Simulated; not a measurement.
Take CdSe in the zinc blende structure (space group F-43m, No. 216) as the base.

```
CELL_PARAMETERS angstrom
      0.00000     3.09821     3.09821
      3.09821     0.00000     3.09821
      3.09821     3.09821     0.00000
ATOMIC_POSITIONS crystal
  Cd 0.00000 0.00000 0.00000
  Se 0.25000 0.25000 0.25000
```

Cartesian axes are those of the cell as printed.

The values are results of PBE, PAW, 420 eV (scalar-relativistic without spin-orbit coupling), not measurements.

Now apply this change: tensile biaxial strain of 0.50 % in the plane normal to [001], as in epitaxy on a mismatched substrate; the out-of-plane cell vector and the atoms relax.

Task: Predict the new out-of-plane strain.

Result: The out-of-plane strain is -0.71 %.

Task: Predict the new in-plane stress.

Result: The mean in-plane stress (compression positive) amounts to -0.2 GPa.

Stability against distortions was not tested.
